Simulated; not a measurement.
Take HgS in the zinc blende structure (space group F-43m, No. 216) as the base.

```xyz
2
Lattice="0.0000 2.9958 2.9958 2.9958 0.0000 2.9958 2.9958 2.9958 0.0000" Properties=species:S:1:pos:R:3 pbc="T T T"
Hg     0.0000     0.0000     0.0000
S      1.4979     1.4979     1.4979
```

Cartesian axes are those of the cell as printed.

Calculations: PBE, PAW, 420 eV (no SOC).

Before the change:

The pressure is 0.0 GPa. The volume per atom is 26.89 Å³.

It is then changed as follows: compressive biaxial strain of 0.42 % in the plane normal to [111], as in epitaxy on a mismatched substrate; the out-of-plane cell vector and the atoms relax.

Question: Estimate the effect on the pressure.

Answer: The pressure (mean of the normal stresses, compression positive) goes from zero to 0.2 GPa.

Question: Predict the new volume per atom.

Answer: The volume per atom decreases by 0.132 Å³ to 26.75 Å³.

A case with no gap was solved on a k-mesh chosen for an insulator, which is coarse for it. Stability against distortions was not tested. The final runs are not spin-polarised.
